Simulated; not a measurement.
# KNbO3, point defects

The parent structure is a 15-atom supercell of KNbO₃ in the cubic perovskite structure (space group Pm-3m, No. 221) at its relaxed geometry.

```
CELL_PARAMETERS angstrom
      3.99620    -3.99620    -3.99620
      0.00000     3.99620    -3.99620
      3.99620     0.00000     3.99620
ATOMIC_POSITIONS crystal
  K  0.00000 0.00000 0.00000
  K  0.66667 0.66667 0.33333
  K  0.33333 0.33333 0.66667
  Nb 0.83333 0.33333 0.66667
  Nb 0.50000 0.00000 0.00000
  Nb 0.16667 0.66667 0.33333
  O  0.66667 0.16667 0.33333
  O  0.33333 0.83333 0.66667
  O  0.00000 0.50000 0.00000
  O  0.00000 0.50000 0.50000
  O  0.66667 0.16667 0.83333
  O  0.33333 0.83333 0.16667
  O  0.00000 0.00000 0.50000
  O  0.66667 0.66667 0.83333
  O  0.33333 0.33333 0.16667
```

One neutral defect a cell, atoms relaxed at fixed cell.

Calculations: r2SCAN/PAW, no spin-orbit coupling.

```json
[
 {"variant": "perfect supercell", "largest displacement of a host atom from its site in the perfect cell": "–", "pressure": "0.0 GPa"},
 {"variant": "Te on a O site, symmetric start", "largest displacement of a host atom from its site in the perfect cell": "0.53 Å", "pressure": "26.1 GPa"},
 {"variant": "K vacancy", "largest displacement of a host atom from its site in the perfect cell": "0.16 Å", "pressure": "-0.7 GPa"},
 {"variant": "Zr on a Nb site", "largest displacement of a host atom from its site in the perfect cell": "0.06 Å", "pressure": "9.1 GPa"}
]
```

Other magnetic orders, which the real material may have, were not ruled out. The cell is small, so the values are those of an ordered compound at a high defect concentration; dilute-limit values will differ. The mesh was chosen for an insulator and is coarse for the gapless case. Defects with a symmetric start kept the site's symmetry and may sit on a saddle; the others started slightly shaken. Starting moments died away, wholly or in part, for Te on a O site and Zr on a Nb site; another magnetic solution may exist. No Hubbard U is applied, and correlation can decide whether such a compound is a metal. Many cubic perovskites are stable only at high temperature; tilts and polar distortions were not tested. This is not the structure that KNbO3 has at room temperature and ambient pressure.
